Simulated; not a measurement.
The starting structures come from a database of crystals and need not be the phases stable at ambient conditions.

Consider the following.

```xyz
2
Lattice="2.5052 -0.0006 0.0000 1.2505 2.1707 0.0000 0.6273 -1.0856 3.3364" Properties=species:S:1:pos:R:3 pbc="T T T"
B      4.3826     1.0843     3.3364
N      1.8795    -0.3621     3.3364
```

The cell was relaxed by PBE-D3(BJ); by r2SCAN it stands under a pressure of -1.3 GPa.

Transport runs along the normal of the first two printed cell vectors.

The gap is the functional's own. No spin-orbit coupling. Mid-gap values are those at the computed energy nearest the middle.

Question: Give the band gap and the smallest decay constant κ at mid-gap that r2SCAN yields.

Answer: Gap 4.00 eV on a 14×14×14 mesh; κ = 0.418 1/Å, at the zone centre.
